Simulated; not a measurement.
A structure of CdI2 on Bi2Se3 (CdI2 octahedral (1T); the planes next to the gap being Se below and I above; layers strained to one cell) off equilibrium:

```xyz
8
Lattice="4.1256 0.0000 0.0000 -2.0628 3.5728 0.0000 0.0000 0.0000 31.9400" Properties=species:S:1:pos:R:3 pbc="T T T"
Se     0.0000     2.3819     9.0000
Bi     2.0628     1.1909    10.7000
Se     0.0000     0.0000    12.7000
Bi     0.0000     2.3819    14.7000
Se     2.0628     1.1909    16.4000
I      0.0000     0.0000    19.5000
Cd     0.0000     2.3819    21.2200
I      2.0628     1.1909    22.9400
```

Computed with PBE (plane waves to 420 eV, PAW). No spin–orbit coupling. Its k-point mesh 9×9×1, Fermi–Dirac width 0.01 eV. A dipole correction is on.

Q: What forces act on the atoms (eV/Å, in the order given)?

A: 
| atom | Fx | Fy | Fz |
|---|---|---|---|
| Se1 | 0.000 | 0.000 | 0.712 |
| Bi2 | 0.000 | 0.000 | -0.570 |
| Se3 | 0.000 | 0.000 | 0.004 |
| Bi4 | 0.000 | 0.000 | 0.500 |
| Se5 | 0.000 | 0.000 | -0.779 |
| I6 | 0.000 | 0.000 | -0.361 |
| Cd7 | 0.000 | 0.000 | 0.017 |
| I8 | 0.000 | 0.000 | 0.478 |
